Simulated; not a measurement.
Start of a relaxation of ZrS2 on CaF2-ML (ZrS2 octahedral (1T); with F of the lower layer towards S of the upper; CaF2-ML a predicted or substrate-bound sheet, here free; layers strained to one cell):

```
CELL_PARAMETERS angstrom
      3.59184     0.00000     0.00000
     -1.79592     3.11062     0.00000
      0.00000     0.00000    25.90000
ATOMIC_POSITIONS crystal
  F  0.66667 0.33333 0.34749
  Ca 0.00000 0.00000 0.38417
  F  0.33333 0.66667 0.42085
  S  0.00000 0.00000 0.54054
  Zr 0.33333 0.66667 0.59653
  S  0.66667 0.33333 0.65251
```

Level of theory: PBE (plane waves to 420 eV, PAW). Scalar-relativistic, without spin–orbit coupling. Its k-point mesh 9×9×1, Fermi–Dirac width 0.01 eV. A dipole correction is on.

Without a dispersion term the force test is met over a range of spacings. Held fixed: the whole cell; free forces relaxed under 0.012 eV/Å.

Task: What does it relax into, and how much energy is released?

Result: The energy falls by 0.025 eV, and the end has space group P3m1, which the start had and the run cannot lower; the largest move of an atom within the cell is 0.248 Å (S6).

```
CELL_PARAMETERS angstrom
      3.59184     0.00000     0.00000
     -1.79592     3.11062     0.00000
      0.00000     0.00000    25.90000
ATOMIC_POSITIONS crystal
  F  0.66667 0.33333 0.33895
  Ca 0.00000 0.00000 0.37619
  F  0.33333 0.66667 0.41342
  S  0.00000 0.00000 0.54694
  Zr 0.33333 0.66667 0.60450
  S  0.66667 0.33333 0.66208
```
